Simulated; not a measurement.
A structure of bcc W (1 1 0) on monoclinic HfO2 (0 1 0) (film strained to the substrate, faces as cut) off equilibrium:

```xyz
48
Lattice="5.3520 0.0013 0.0863 0.8666 5.0872 -0.1974 0.9814 -0.1644 23.4795" Properties=species:S:1:pos:R:3 pbc="T T T"
Hf     1.9373     1.0474     2.3935
Hf     4.4795     3.1995     2.0053
Hf     1.8445     3.3680     4.9363
Hf     4.6033     1.0465     4.6326
O      0.9888    -0.0390     3.9053
O      5.4919     4.4675     5.6441
O      2.9109     4.4319     1.0188
O      3.6761    -0.0451     3.1604
O      0.7460     2.1457     1.0411
O      5.7683     2.4533     3.5561
O      3.1503     2.4611     3.4994
O      3.4313     1.7508     1.0296
Hf     1.9004     1.1716     7.6002
Hf     4.5151     3.4220     7.1098
Hf     1.8114     3.5447    10.0792
Hf     4.5716     1.2229     9.7725
O      0.9267     0.1251     9.0673
O      5.4233     4.6239    10.7966
O      2.8070     4.4778     6.3545
O      3.6111     0.1177     8.3499
O      0.6382     1.9782     6.0787
O      5.7778     2.6118     8.6286
O      3.1192     2.5968     8.6696
O      3.2959     1.9982     6.0393
Hf     1.9405     1.3875    12.7063
Hf     4.4811     3.5386    12.3184
O      2.7348     4.6307    11.5558
O      4.3782     5.2441    13.4893
O      5.9981     2.1377    11.2414
O      5.6754     2.4434    13.6728
O      2.9902     2.8357    13.6811
O      3.2657     2.1251    11.2106
W      1.0427     0.1683    15.8536
W      3.7345     0.2132    15.7458
W      5.4960     2.7124    15.6743
W      2.7981     2.7382    15.6726
W      4.5724     1.5859    18.1154
W      1.8828     1.4733    17.9533
W      3.7530     4.0523    17.9512
W      6.4212     4.1200    17.9161
W      2.8160     2.8415    20.0750
W      5.5059     2.9539    20.2398
W      0.9790     0.3107    20.2778
W      3.6476     0.3809    20.2332
W      6.3511     4.2627    22.3361
W      3.6582     4.2193    22.4445
W      4.5889     1.6894    22.5169
W      1.8921     1.7174    22.5177
```

Computed with PBE (plane waves to 420 eV, PAW). Scalar-relativistic, without spin–orbit coupling; the runs are not spin-polarised. Its k-point mesh 5×5×1, Fermi–Dirac width 0.05 eV.

Problem. What forces act on the atoms (eV/Å, in the order given), and what is the pressure?

Solution. 
```csv
atom,Fx,Fy,Fz
Hf1,-0.135,0.014,-0.001
Hf2,0.283,0.152,-0.280
Hf3,-0.002,0.190,-0.042
Hf4,0.009,-0.153,-0.153
O5,0.072,0.082,-0.128
O6,-0.006,-0.144,0.061
O7,-0.064,0.022,-0.214
O8,0.040,-0.073,-0.132
O9,0.146,-0.336,-0.092
O10,0.268,-0.192,0.039
O11,-0.047,-0.023,-0.045
O12,0.019,-0.081,-0.203
Hf13,-0.016,-0.089,-0.065
Hf14,0.016,0.077,0.039
Hf15,-0.002,0.142,0.133
Hf16,0.002,-0.189,0.046
O17,0.008,0.131,-0.056
O18,-0.092,-0.063,0.150
O19,-0.071,-0.010,-0.082
O20,0.069,0.009,0.101
O21,-0.188,0.144,-0.055
O22,0.186,-0.133,0.066
O23,-0.031,0.051,0.104
O24,0.038,-0.060,-0.093
Hf25,-0.299,-0.149,0.263
Hf26,0.133,-0.006,-0.014
O27,-0.024,0.075,0.129
O28,0.064,-0.014,0.227
O29,-0.249,0.179,-0.024
O30,-0.178,0.342,0.068
O31,-0.041,0.090,0.216
O32,0.044,0.034,0.039
W33,-0.138,-0.045,0.684
W34,-0.072,-0.494,-0.563
W35,0.332,-0.176,-0.349
W36,0.778,0.142,-0.358
W37,0.710,-0.808,-2.435
W38,0.484,1.267,-0.295
W39,-0.452,0.477,-1.743
W40,-0.953,-1.004,-0.070
W41,-0.606,0.915,2.396
W42,-0.419,-1.180,0.236
W43,0.859,0.949,0.013
W44,0.322,-0.594,1.878
W45,0.123,0.019,-0.663
W46,0.066,0.431,0.547
W47,-0.718,-0.103,0.360
W48,-0.266,0.187,0.358
```

Pressure: 5.42 GPa.
